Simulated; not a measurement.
Starting structure for H on the 1x1 (100) surface of rock-salt NbC (cut with top plane C + Nb), one in a 2x2 cell, started at the site 'top Nb'.

```
CELL_PARAMETERS angstrom
      6.34306     0.00000     0.00000
      0.00000     6.34306     0.00000
      0.00000     0.00000    26.00000
ATOMIC_POSITIONS crystal
  C  0.00000 0.00000 0.36941
  C  0.00000 0.50000 0.36941
  C  0.50000 0.00000 0.36941
  C  0.50000 0.50000 0.36941
  Nb 0.25000 0.25000 0.37601
  Nb 0.25000 0.75000 0.37601
  Nb 0.75000 0.25000 0.37601
  Nb 0.75000 0.75000 0.37601
  C  0.25000 0.25000 0.45496
  C  0.25000 0.75000 0.45496
  C  0.75000 0.25000 0.45496
  C  0.75000 0.75000 0.45496
  Nb 0.00000 0.00000 0.45924
  Nb 0.00000 0.50000 0.45924
  Nb 0.50000 0.00000 0.45924
  Nb 0.50000 0.50000 0.45924
  C  0.00000 0.00000 0.54504
  C  0.00000 0.50000 0.54504
  C  0.50000 0.00000 0.54504
  C  0.50000 0.50000 0.54504
  Nb 0.25000 0.25000 0.54076
  Nb 0.25000 0.75000 0.54076
  Nb 0.75000 0.25000 0.54076
  Nb 0.75000 0.75000 0.54076
  C  0.25000 0.25000 0.63059
  C  0.25000 0.75000 0.63059
  C  0.75000 0.25000 0.63059
  C  0.75000 0.75000 0.63059
  Nb 0.00000 0.00000 0.62399
  Nb 0.00000 0.50000 0.62399
  Nb 0.50000 0.00000 0.62399
  Nb 0.50000 0.50000 0.62399
  H  0.00000 0.00000 0.70059
```

Method: PBE (plane waves to 420 eV, PAW).

Model: 33-atom slab, 6.8 Å thick at the start under the adsorbate (thin: gaps and levels are the slab's own), 5x5x1 mesh, Fermi-Dirac 0.1 eV, dipole correction, 16 atoms held, the rest relaxed; symmetry of the start imposed; no spin, no spin-orbit, no U, no dispersion correction. Held atoms (counted from 1): 1, 2, 3, 4, 5, 6, 7, 8, 9, 10, 11, 12, 13, 14, 15, 16.

### Question
Which atoms move most when this structure relaxes, how far, and what energy is gained?

### Answer
the energy falls by 0.32 eV. At the end it is bonded to Nb. In PBE this state lies 0.05 eV over the lowest of the starts that converged ('top C'). Moves over a fifth of the largest (Å, atoms counted from 1):

```csv
atom,Δx,Δy,Δz
Nb29,0.00,0.00,0.17
Nb21,-0.04,-0.04,0.02
Nb22,-0.04,0.04,0.02
Nb23,0.04,-0.04,0.02
Nb24,0.04,0.04,0.02
```

Path of the relaxation:

| step | E − E_final (eV) | largest force component (eV/Å) |
|---|---|---|
| 1 | 0.322 | 3.075 |
| 2 | 0.244 | 2.062 |
| 3 | 0.022 | 0.291 |
| 4 | 0.001 | 0.080 |
| 5 | 0.000 | 0.042 |
| 6 | 0.000 | 0.009 |
